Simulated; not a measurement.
Worked calculations on one periodic cell of amorphous silicon (Si64): Si64, 64 atoms, volume 1342.3 Å³, made by a melt-quench on the CHGNet potential and relaxed with DFT. It is a model cell: composition and starting density were chosen by hand, and all elements were melted together. Calculation: PBE, scalar-relativistic without spin-orbit coupling (plane waves to 420 eV, PAW). Sampling: a 2×2×2 Γ-centred mesh; Fermi-Dirac width 0.05 eV; no spin polarisation. Its volume was relaxed, its shape was free, and it stands at a mean pressure of 0.1 GPa with stress components up to 0.3 GPa; the relaxation ran on one k-point at (1/4, 1/4, 1/4). Its density went from a set 2.17 to 2.22 g/cm³. The cell is small and was quenched far faster than a real film, so it is one sample of the glass.

Total energies at the same level (extrapolated to zero smearing): the glass cell -40672.671 eV at 0.1 GPa; silicon, relaxed, -1271.6196 eV for 2 atoms.

Problem. How much energy would crystallisation to that phase release at 0 K?

Solution. Per atom: -40672.671/64 − (-1271.6196/2) = -635.5105 − (-635.8098) = +0.2993 eV. A formula unit has 1 atom, so this is 1 × 0.2993 = 0.299 eV, or 29 kJ/mol (1 eV = 96.485 kJ/mol). Read it as an upper bound for a slowly cooled glass; no measured value is set beside it.

The cell was scaled and its atoms relaxed again at each volume (one k-point at (1/4, 1/4, 1/4)): 1261.8 Å³, 3.27 GPa; 1342.3 Å³, -0.01 GPa; 1422.8 Å³, -2.68 GPa.

Problem. Estimate the bulk modulus over this range from B = −dP/d ln V.

Solution. Between the ends: −(-2.68 − 3.27) / ln(1422.8/1261.8) = 50 GPa, a mean over the range at 0 K with the atoms relaxed.
